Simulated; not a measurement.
The reference is PbSe in the rock salt structure (space group Fm-3m, No. 225; a = 6.218 Å). Axes: x, y, z lie along the cube axes.

Level of theory: PBE, PAW, 420 eV (no spin-orbit coupling), earlier PAW set.

Strains are applied to the cell and any free atomic positions relax.

One change was made to it. Results:

```json
[
 {"quantity": "electron mass", "base": "0.15 mₑ along k, 0.12 mₑ across (at L)", "after": "0.16 mₑ along k, 0.13 mₑ across (at L)"},
 {"quantity": "energy relative to the base (free energy F)", "base": "0 meV/atom", "after": "+1.0 meV/atom"},
 {"quantity": "valley order (the lowest conduction-band minima on the path, energy above the VBM, named in the base's zone)", "base": "L along ⟨111⟩ 0.44 eV; a point along ⟨110⟩, about 0.6 Å⁻¹ from Γ 1.23 eV", "after": "L along [111] 0.47 eV; a point along [011], about 0.6 Å⁻¹ from Γ 1.25 eV; a point along [100], about 0.4 Å⁻¹ from Γ 1.95 eV"}
]
```

Task: What was done to the base?
A) isotropic strain +2.00 %
B) isotropic strain −1.37 %
C) uniaxial strain ε_xx = +1.00 %

Result: C, uniaxial strain ε_xx = +1.00 %. For comparison, the valley order in the other runs: isotropic strain −1.37 % gives L along ⟨111⟩ 0.31 eV; a point along ⟨110⟩, about 0.6 Å⁻¹ from Γ 1.14 eV; isotropic strain +2.00 % gives L along ⟨111⟩ 0.60 eV; a point along ⟨110⟩, about 0.6 Å⁻¹ from Γ 1.33 eV; a point along ⟨100⟩, about 0.4 Å⁻¹ from Γ 2.02 eV.

With Pb present, leaving out spin-orbit coupling can change the band edges. The levels and masses belong to the bands next to the band gap. Masses are band curvatures over ±0.01 Å⁻¹ around the edge. Along k means along the line from Γ to the band edge. Whether these cells are dynamically stable was not tested.
